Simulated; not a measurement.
Given:

```
Tl
1.0
    3.56435     0.00000     0.00000
    1.78218     3.08682     0.00000
    0.00000     0.00000     5.50306
Tl
2
Direct
  0.33333   0.33333   0.75000
  0.66667   0.66667   0.25000
```

No spin polarisation. The cell is stretched in plane by 0.26 % from the one relaxed at the settings below, and is relaxed out of plane.

Calculations: r2SCAN, PAW, 500 eV (scalar-relativistic without spin-orbit coupling), earlier PAW set. Settings: 19×19×11 k-points, 0.1 eV Fermi–Dirac smearing.

Q: Predict the band gap, in-plane stress and space group.

A: The band gap comes out as zero, the mean in-plane stress (compression positive) comes out as -0.1 GPa and the space group comes out as P6_3/mmc (No. 194).

The cells carry an imposed strain or load. No phonon test of stability was made. The cell was made from Tl in the hcp (Mg type) structure (space group P6_3/mmc, No. 194) by this change: biaxial strain +0.26 %, plane normal [001], relaxed out of plane. The stress holds for these settings only: the unstrained cell relaxes to a = 3.555 Å here, but to 3.521 Å with 15×15×9 k-points and 0.05 eV smearing, a larger shift than the strain itself.
